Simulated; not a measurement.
**What Cs → Rb does to hypothetical zinc blende CsBr**

The reference is CsBr in the zinc blende structure (space group F-43m, No. 216; a = 8.0171 Å; a hypothetical phase, not in the database extracts checked).

One thing is altered: full substitution Cs → Rb, then cell and atoms are relaxed.

Method: PBEsol, PAW, 420 eV (without spin-orbit coupling). Settings: 8×8×8 k-points, 0.05 eV Fermi–Dirac smearing, for the changed cell.

| quantity | base | changed | shift |
|---|---|---|---|
| volume per atom | 64.41 Å³ | 55.77 Å³ | -8.64 Å³ |
| lattice parameter a | 801.7 pm | 764.1 pm | -37.6 pm |
| space group | F-43m (No. 216) | F-43m (No. 216) | – |
| shortest interatomic distance | 347.2 pm | 330.9 pm | -16.3 pm |
| band gap | 4.10 eV | 4.16 eV | +0.06 eV |
| gap character | indirect, W → Γ | indirect, X → Γ | – |
| smallest direct gap | 4.34 eV | 4.27 eV | -0.07 eV |
| width of the top valence band | 0.24 eV | 0.11 eV | -0.13 eV |
| electron mass | 0.49 mₑ (at Γ) | 0.49 mₑ (at Γ) | – |

Cost of the whole job for the changed cell (relaxation, final SCF and bands): roughly 18 core-seconds.

Masses are band curvatures over ±0.01 Å⁻¹ around the edge. Stability against distortions was not tested. As relaxed here, RbBr is a hypothetical phase, not in the database extracts checked.
